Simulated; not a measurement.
Subject: the formation energy of AlN (CsCl type, Pm-3m) from the elements. Reaction: Al (fcc) + 1/2 N2 (gas) → AlN (CsCl type). Negative: the products are lower in energy. The value is per atom of the solid.

AlN (CsCl type, Pm-3m), 2 atoms in the cell; this is a structure built by hand that this text hasn't matched to a measured one; metallic (partly filled levels) with PBE, k-point mesh 14×14×14 on the run's own vectors.
```
CELL_PARAMETERS angstrom
      2.61362     0.00000     0.00000
      0.00000     2.61362     0.00000
      0.00000     0.00000     2.61362
ATOMIC_POSITIONS crystal
  Al 0.00000 0.00000 0.00000
  N  0.50000 0.50000 0.50000
```

Al (fcc, Fm-3m), 1 atom in the cell, k-point mesh 26×26×26 on the run's own vectors. Conventional cell: a = 4.042 Å, b = 4.042 Å, c = 4.042 Å, α = 90.00°, β = 90.00°, γ = 90.00°.

An isolated N2 molecule (singlet) in a box of 11 × 11 × 13 Å.

All numbers come from an electronic-structure code, plane waves with PAW, the program's default PAW set, cutoff 420 eV, 500 eV for r2SCAN. The structures are at rest with PBE; other levels are single points on them. Neutral cells; Fermi-Dirac smearing of at most 0.10 eV in the solids, energies taken to zero width. The lattices are those relaxed with PBE, so at other levels the solids can be strained, which adds to the spread. A dispersion term (D3(BJ), or D4 for r2SCAN) was computed beside these levels and is taken off wherever the name lacks it. Nuclei at rest; no vibrational terms.

Levels: PBE, LDA, PBEsol, RPBE, r2SCAN, r2SCAN+D4.

Task: At which levels does the right-hand side lie lower?

Result: uphill: PBE (0.35), PBEsol (0.19), RPBE (0.51), r2SCAN (0.28), r2SCAN+D4 (0.21); too close to call: LDA (0.01) (values in eV/atom; within 0.02 eV/atom of zero counts as too close to call). The levels shown span 0.50 eV/atom, from LDA (0.01) to RPBE (0.51).
